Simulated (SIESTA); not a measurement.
Checking a run of SIESTA on SiO₂ (P3_121, 9 atoms in the cell). The aim is a self-consistent single point with DFT, GGA PBE, numerical atomic orbitals TZP, PseudoDojo PBE standard norm-conserving potentials (rewritten from UPF to PSML).

Cell that was meant: a = 4.8073 Å, b = 4.8073 Å, c = 5.3124 Å, α = 90.00°, β = 90.00°, γ = 120.00°.

Part of the input:

```
XC.authors                   PBE
PAO.BasisSize                TZP
PAO.EnergyShift              0.005 Ry
MeshCutoff                   350 eV
%block kgrid.MonkhorstPack
    4   0   0  0.0
    0   4   0  0.0
```

Log, with long lists cut:

```
reinit: Reading from file input.fdf

reinit: System Name: SiO2
reinit: System Label: SiO2

   [... lines left out ...]
       -2.403666    4.163272    0.000000
        0.000000    0.000000    5.312355

outcell: Cell vector modules (Ang)   :    4.807332    4.807332    5.312355
outcell: Cell angles (23,13,12) (deg):     90.0000     90.0000    120.0000
outcell: Cell volume (Ang**3)        :    106.3227
new_DM -- step:     1
Initializing Density Matrix...

Attempting to read DM from file... Failed...
DM filled with atomic data:

InitMesh: MESH = 16 x 16 x 18 = 4608
InitMesh: Mesh cutoff (required, used) =    25.725    31.730 Ry

stepf: Fermi-Dirac step function
        iscf     Eharris(eV)        E_KS(eV)     FreeEng(eV)     dDmax    Ef(eV) dHmax(eV)
   scf:    1    -3021.623815    -3048.124404    -3048.124404  1.588857 -5.418830  7.171058
   scf:    2    -3059.425387    -3054.552757    -3054.552757  0.123084 -4.514809  2.963981
   scf:    3    -3056.358397    -3055.869150    -3055.869150  0.098755 -3.893775  0.069576
   scf:    4    -3055.868456    -3055.871477    -3055.871477  0.008243 -3.898315  0.136008
   scf:    5    -3055.870573    -3055.872875    -3055.872875  0.006686 -3.852375  0.066180
   scf:    6    -3055.874480    -3055.873823    -3055.873823  0.002394 -3.851001  0.020513
   scf:    7    -3055.873941    -3055.873907    -3055.873907  0.000956 -3.853997  0.000698
   scf:    8    -3055.873907    -3055.873907    -3055.873907  0.000022 -3.853708  0.000315
SCF Convergence by DM+H criterion
max |DM_out - DM_in|         :     0.0000224708
max |H_out - H_in|      (eV) :     0.0003147021
SCF cycle converged after 8 iterations

Using DM_out to compute the final energy and forces

siesta: E_KS(eV) =            -3055.8739

siesta: E_KS - E_eggbox =     -3055.8739

siesta: Atomic forces (eV/Ang):
     1   -0.083400   -0.144451    0.000004
     2    0.156680   -0.017704    0.020177
     3   -0.093678    0.126840   -0.020180
     4    0.709995   -8.454538  -27.513575
     5    7.086464    4.607611  -27.536226
     6   -7.323155    3.617174  -27.489399
     7   -7.676846   -3.612415   27.513584
     8    0.447075    8.440853   27.536220
     9    6.794133   -4.533458   27.489405
   Tot    0.017267    0.029913    0.000009
   [... lines left out ...]
siesta: FreeEng =     -3055.873907
siesta: Cell volume =        106.322699 Ang**3
siesta:         295.06907750       -183.58267065  kBar
   [... lines left out ...]

Mulliken Atomic Populations:
Atom #   charge [q] valence [e]  Species
     1    -0.261749    4.261749  Si
     2    -0.261585    4.261585  Si
     3    -0.261582    4.261582  Si
     4     0.131633    5.868367  O
     5     0.131124    5.868876  O
     6     0.129700    5.870300  O
     7     0.131637    5.868363  O
     8     0.131124    5.868876  O
     9     0.129699    5.870301  O
 Total    -0.000000
```

Problem. Is anything amiss in this input, and did it matter?

Solution. The run is not sound. The fault is an energy in the wrong unit. The mesh cutoff is given as 350 eV where 350 Ry was meant. SIESTA converts the stated unit, so the log shows a required cutoff of only 25.725 Ry, and the real-space mesh is far too coarse. To fix it, give the cutoff in Ry. The run converged in 8 iterations without an error; against the sound input the free energy goes down by 202 meV/atom, the pressure goes from 22.52 to 29.51 GPa, the largest force goes from 1.403 to 28.80 eV/Å and the gap on the mesh goes from 6.681 to 6.360 eV.

The sound input it was made from differs as follows (other fixes are possible):
```diff
-MeshCutoff                   350 eV
+MeshCutoff                   350 Ry
```

With that input, the run converged in 8 iterations: free energy E − TS -3054.0569 eV; top of the valence band (on the code's own zero) -8.37 eV; gap on the k-point mesh 6.68 eV; pressure 22.52 GPa; largest force (vector length) 1.403 eV/Å (DFT, GGA PBE, numerical atomic orbitals TZP, PseudoDojo PBE standard norm-conserving potentials (rewritten from UPF to PSML)).

On the sound input: the starting cell comes from a database of computed structures (which also holds hypothetical and non-ambient phases and stackings), without a prior relaxation at this level. Its lattice was rescaled by a random factor within 2.5 % of one. Values carry the incompleteness of an atom-centred basis. The Mulliken charges come out negative on Si and positive on O with either input, against the true polarity of the Si–O bond: an artefact of how this analysis shares out overlapping orbitals, not of the mesh. With a pressure of about 23 GPa the cell is away from its equilibrium volume at this level. Forces in this geometry exceed 1 eV/Å.
